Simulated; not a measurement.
Starting geometry of a relaxation of a model of amorphous Si22O46H2 on bcc W (110), as a machine-learned potential (CHGNet) left it. It is a model cell: composition and starting density were chosen by hand.

```yaml
crystal:
  lattice:
    - [9.55287, 0.00000, 0.00000]
    - [0.00000, 9.00653, 0.00000]
    - [0.00000, 0.00000, 21.66399]
  atoms:
    - { symbol: W, position: [0.00710, 0.99007, 0.01924] }
    - { symbol: W, position: [0.18059, 0.24781, 0.02121] }
    - { symbol: W, position: [0.00937, 0.48757, 0.01914] }
    - { symbol: W, position: [0.17607, 0.74012, 0.01492] }
    - { symbol: W, position: [0.34815, 0.99305, 0.01746] }
    - { symbol: W, position: [0.50764, 0.24834, 0.00964] }
    - { symbol: W, position: [0.34707, 0.49583, 0.01303] }
    - { symbol: W, position: [0.51002, 0.74422, 0.01494] }
    - { symbol: W, position: [0.67161, 0.99311, 0.01810] }
    - { symbol: W, position: [0.83304, 0.24876, 0.02197] }
    - { symbol: W, position: [0.67136, 0.49162, 0.01610] }
    - { symbol: W, position: [0.84116, 0.74075, 0.00870] }
    - { symbol: W, position: [0.18030, 0.98863, 0.11572] }
    - { symbol: W, position: [0.00845, 0.24056, 0.11692] }
    - { symbol: W, position: [0.17935, 0.49326, 0.11632] }
    - { symbol: W, position: [0.00482, 0.73963, 0.11521] }
    - { symbol: W, position: [0.50952, 0.99152, 0.11719] }
    - { symbol: W, position: [0.34837, 0.24261, 0.11578] }
    - { symbol: W, position: [0.50962, 0.49205, 0.11684] }
    - { symbol: W, position: [0.34801, 0.73998, 0.11698] }
    - { symbol: W, position: [0.83859, 0.98874, 0.11713] }
    - { symbol: W, position: [0.67025, 0.24211, 0.11807] }
    - { symbol: W, position: [0.83874, 0.49374, 0.11739] }
    - { symbol: W, position: [0.67588, 0.74021, 0.11605] }
    - { symbol: W, position: [0.01227, 0.98530, 0.21852] }
    - { symbol: W, position: [0.17969, 0.23805, 0.21861] }
    - { symbol: W, position: [0.01042, 0.49047, 0.21836] }
    - { symbol: W, position: [0.17814, 0.73760, 0.21780] }
    - { symbol: W, position: [0.34583, 0.98874, 0.22176] }
    - { symbol: W, position: [0.51158, 0.24071, 0.22551] }
    - { symbol: W, position: [0.34830, 0.48729, 0.22229] }
    - { symbol: W, position: [0.51503, 0.73859, 0.22563] }
    - { symbol: W, position: [0.67546, 0.98687, 0.22288] }
    - { symbol: W, position: [0.84132, 0.23842, 0.22070] }
    - { symbol: W, position: [0.67245, 0.48983, 0.22538] }
    - { symbol: W, position: [0.83628, 0.73755, 0.22399] }
    - { symbol: W, position: [0.17700, 0.98254, 0.31988] }
    - { symbol: W, position: [0.01747, 0.23460, 0.31765] }
    - { symbol: W, position: [0.17643, 0.48690, 0.31842] }
    - { symbol: W, position: [0.01206, 0.73445, 0.32072] }
    - { symbol: W, position: [0.51492, 0.99222, 0.32499] }
    - { symbol: W, position: [0.33406, 0.23303, 0.32253] }
    - { symbol: W, position: [0.50521, 0.49344, 0.33138] }
    - { symbol: W, position: [0.33711, 0.73466, 0.31818] }
    - { symbol: W, position: [0.85015, 0.98600, 0.31663] }
    - { symbol: W, position: [0.68524, 0.23702, 0.32707] }
    - { symbol: W, position: [0.84959, 0.48405, 0.31779] }
    - { symbol: W, position: [0.67401, 0.73671, 0.34111] }
    - { symbol: Si, position: [0.21469, 0.56229, 0.69561] }
    - { symbol: Si, position: [0.04905, 0.69852, 0.91429] }
    - { symbol: Si, position: [0.56887, 0.96338, 0.76024] }
    - { symbol: Si, position: [0.49729, 0.45541, 0.91381] }
    - { symbol: Si, position: [0.17781, 0.18134, 0.42122] }
    - { symbol: Si, position: [0.41442, 0.36845, 0.48358] }
    - { symbol: Si, position: [0.51928, 0.13759, 0.57364] }
    - { symbol: Si, position: [0.34049, 0.64818, 0.57026] }
    - { symbol: Si, position: [0.05704, 0.01348, 0.86829] }
    - { symbol: Si, position: [0.02409, 0.04294, 0.60956] }
    - { symbol: Si, position: [0.88166, 0.32906, 0.46057] }
    - { symbol: Si, position: [0.07509, 0.85512, 0.72083] }
    - { symbol: Si, position: [0.14591, 0.88062, 0.49582] }
    - { symbol: Si, position: [0.70074, 0.45322, 0.80726] }
    - { symbol: Si, position: [0.28440, 0.07853, 0.78922] }
    - { symbol: Si, position: [0.78924, 0.25200, 0.59822] }
    - { symbol: Si, position: [0.00427, 0.30570, 0.68030] }
    - { symbol: Si, position: [0.92360, 0.66646, 0.42592] }
    - { symbol: Si, position: [0.40622, 0.39002, 0.77928] }
    - { symbol: Si, position: [0.57726, 0.84922, 0.63119] }
    - { symbol: Si, position: [0.76833, 0.73802, 0.73440] }
    - { symbol: Si, position: [0.83279, 0.16365, 0.78881] }
    - { symbol: O, position: [0.87199, 0.37202, 0.64148] }
    - { symbol: O, position: [0.17013, 0.99110, 0.74736] }
    - { symbol: O, position: [0.01052, 0.21129, 0.44714] }
    - { symbol: O, position: [0.25974, 0.29506, 0.47091] }
    - { symbol: O, position: [0.87545, 0.72043, 0.91505] }
    - { symbol: O, position: [0.91341, 0.04192, 0.83022] }
    - { symbol: O, position: [0.26655, 0.77128, 0.52476] }
    - { symbol: O, position: [0.22792, 0.59068, 0.62182] }
    - { symbol: O, position: [0.68446, 0.09605, 0.76473] }
    - { symbol: O, position: [0.48382, 0.45171, 0.42411] }
    - { symbol: O, position: [0.94019, 0.19785, 0.73267] }
    - { symbol: O, position: [0.32600, 0.23754, 0.75933] }
    - { symbol: O, position: [0.39391, 0.50028, 0.53470] }
    - { symbol: O, position: [0.19674, 0.11074, 0.85207] }
    - { symbol: O, position: [0.85845, 0.08564, 0.60758] }
    - { symbol: O, position: [0.10198, 0.83944, 0.86774] }
    - { symbol: O, position: [0.81663, 0.30196, 0.52815] }
    - { symbol: O, position: [0.59110, 0.96954, 0.57394] }
    - { symbol: O, position: [0.36564, 0.11477, 0.60362] }
    - { symbol: O, position: [0.17128, 0.71142, 0.73143] }
    - { symbol: O, position: [0.37511, 0.43208, 0.85231] }
    - { symbol: O, position: [0.42952, 0.98801, 0.80246] }
    - { symbol: O, position: [0.94218, 0.49979, 0.46014] }
    - { symbol: O, position: [0.47314, 0.71990, 0.60632] }
    - { symbol: O, position: [0.80777, 0.31927, 0.82560] }
    - { symbol: O, position: [0.77893, 0.56737, 0.75967] }
    - { symbol: O, position: [0.57328, 0.37671, 0.76858] }
    - { symbol: O, position: [0.75532, 0.71034, 0.42996] }
    - { symbol: O, position: [0.62453, 0.24284, 0.61557] }
    - { symbol: O, position: [0.71704, 0.76517, 0.66166] }
    - { symbol: O, position: [0.64996, 0.81196, 0.78013] }
    - { symbol: O, position: [0.08588, 0.00301, 0.54341] }
    - { symbol: O, position: [0.05324, 0.89358, 0.64856] }
    - { symbol: O, position: [0.08063, 0.54643, 0.87221] }
    - { symbol: O, position: [0.01167, 0.08011, 0.93515] }
    - { symbol: O, position: [0.09628, 0.43736, 0.70871] }
    - { symbol: O, position: [0.35921, 0.51319, 0.72861] }
    - { symbol: O, position: [0.01422, 0.78032, 0.47292] }
    - { symbol: O, position: [0.91865, 0.81854, 0.74662] }
    - { symbol: O, position: [0.50963, 0.22793, 0.50762] }
    - { symbol: O, position: [0.10011, 0.19630, 0.63571] }
    - { symbol: O, position: [0.63426, 0.52347, 0.87055] }
    - { symbol: O, position: [0.21393, 0.99804, 0.44520] }
    - { symbol: O, position: [0.55064, 0.87245, 0.39859] }
    - { symbol: O, position: [0.75164, 0.29109, 0.41386] }
    - { symbol: O, position: [0.51234, 0.94348, 0.68955] }
    - { symbol: H, position: [0.29161, 0.18908, 0.60320] }
    - { symbol: H, position: [0.17688, 0.51013, 0.86771] }
```

All values below come from PBE, scalar-relativistic without spin-orbit coupling (plane waves to 420 eV, PAW). Sampling: a 2×2×1 Γ-centred mesh; Fermi-Dirac width 0.1 eV; no spin polarisation. The cell may change along c alone.

Neighbours within W-W 3.04 Å, W-Si 2.74 Å, W-O 2.51 Å, W-H 2.12 Å, Si-Si 2.60 Å, Si-O 1.94 Å, Si-H 1.70 Å, O-O 1.58 Å, O-H 1.16 Å, H-H 0.90 Å count as bonded. Two cations that share two anions don't count as bonded, nor two that share one unless they lie closer than W-W 2.95 Å, W-Si 2.66 Å, Si-Si 2.38 Å.

### Question
What does the relaxation do?

### Answer
The energy falls by 38 meV/atom in 30 steps, and the largest force component goes from 2.08 to 0.023 eV/Å. The run converged. The volume changes by +0.9 %, to 1880.8 Å³ (the energy change holds a step of up to some meV/atom where a fresh plane-wave basis is taken at the new cell). Stress components of up to 3.0 GPa stay. Mean coordination at one set of cut-offs (metal atoms count anions alone where O, N, F or Cl are present; crystal and film together): W 0.15 to 0.27, Si 3.95 to 3.95, O 2.00 to 2.13, H 1.00 to 1.00.

### Question
How do the atoms move (Å, apart from the cell's own change and a common shift)?

### Answer

```tsv
atom	dx	dy	dz
O89	0.29	1.03	0.59
O114	-0.44	-0.74	-0.44
O115	0.26	0.47	-0.44
H117	0.05	0.12	0.55
Si52	-0.43	0.34	-0.10
O73	0.10	0.14	-0.51
O86	-0.37	0.35	0.17
O71	0.31	0.06	-0.43
O76	-0.13	0.45	0.16
O88	-0.26	0.28	0.30
Si57	-0.20	0.37	0.23
O105	0.00	0.35	0.32
O91	-0.24	0.38	-0.14
Si55	0.01	0.37	0.26
O87	0.07	-0.15	-0.40
O99	0.30	0.26	-0.14
Si64	0.22	0.06	-0.34
O92	-0.15	0.32	0.17
W43	0.00	-0.39	0.09
O100	-0.21	0.26	0.20
O116	-0.31	0.09	0.21
W10	0.19	-0.31	-0.12
O96	-0.22	0.28	0.15
Si69	-0.18	0.28	0.17
W6	0.11	-0.32	0.16
O101	-0.16	0.28	0.19
O102	0.35	0.10	0.05
O81	-0.24	0.25	-0.09
Si68	-0.23	0.19	0.19
W1	0.15	-0.31	0.02
W2	0.10	-0.29	-0.16
O84	-0.17	0.27	0.14
Si59	0.16	0.15	-0.26
Si51	-0.19	0.24	0.14
W11	0.15	-0.29	0.06
Si63	-0.20	0.23	0.13
O82	-0.24	0.21	0.07
O104	-0.06	0.31	-0.10
W7	0.12	-0.30	-0.01
W48	0.21	-0.20	-0.14
O85	0.15	0.05	-0.28
Si62	-0.22	0.22	0.07
H118	-0.06	0.30	-0.07
Si70	-0.15	0.28	-0.01
O95	-0.16	0.26	-0.01
Si67	-0.19	0.22	-0.08
W46	0.03	-0.28	-0.12
O109	-0.15	0.25	0.08
W8	0.07	-0.28	0.09
W22	0.15	-0.25	0.01
W23	0.13	-0.26	-0.02
W16	0.14	-0.26	0.05
W15	0.06	-0.29	0.00
W19	0.11	-0.27	0.02
W36	0.14	-0.23	-0.10
W21	0.13	-0.26	-0.01
W9	0.09	-0.27	0.04
O112	-0.25	0.06	0.13
O113	-0.16	-0.02	-0.23
W30	0.10	-0.23	-0.11
W5	0.07	-0.27	0.02
W24	0.09	-0.25	0.07
W17	0.10	-0.25	0.02
W44	0.17	-0.20	0.07
W27	0.10	-0.25	0.01
O97	-0.18	0.19	0.05
W32	0.04	-0.26	-0.07
W14	0.10	-0.25	-0.03
W20	0.07	-0.26	0.04
W4	0.12	-0.23	0.02
W40	0.13	-0.22	-0.07
O72	-0.16	0.13	0.16
W42	0.15	-0.20	-0.07
W35	0.13	-0.22	-0.04
W18	0.05	-0.25	0.01
W26	0.06	-0.25	0.00
W33	0.09	-0.24	-0.03
W34	0.11	-0.23	-0.02
W37	0.08	-0.23	0.08
O79	-0.14	0.21	0.03
O107	-0.10	0.17	-0.14
W28	0.10	-0.22	-0.01
W13	0.06	-0.23	0.01
W29	0.07	-0.23	-0.01
W3	0.14	-0.19	-0.03
W38	0.04	-0.23	0.02
W12	0.05	-0.23	0.02
Si49	-0.12	0.17	-0.10
W41	0.05	-0.21	-0.08
W31	0.04	-0.23	-0.03
Si53	0.21	0.02	-0.10
W39	0.09	-0.21	-0.03
O78	-0.09	0.19	-0.09
W25	0.07	-0.21	0.02
O98	0.06	0.06	-0.21
W45	0.04	-0.22	0.04
O75	-0.08	-0.11	0.16
Si60	-0.13	0.15	0.07
O90	-0.17	0.11	-0.02
O108	-0.08	0.14	0.11
O110	-0.12	0.06	0.15
Si50	-0.06	0.19	0.01
O94	-0.10	0.17	0.02
O77	0.05	0.04	-0.17
O111	0.09	-0.04	0.15
Si66	0.11	0.14	0.00
O106	-0.08	0.13	-0.09
W47	0.05	-0.16	0.01
O93	0.09	0.13	-0.01
O80	0.07	-0.13	-0.02
O83	0.00	0.12	-0.06
Si56	-0.03	0.12	-0.06
Si58	0.12	0.04	-0.04
O103	-0.07	0.09	0.05
Si65	0.00	0.08	-0.09
Si61	0.02	0.07	-0.05
Si54	-0.03	0.05	0.02
O74	-0.02	0.04	-0.02
```
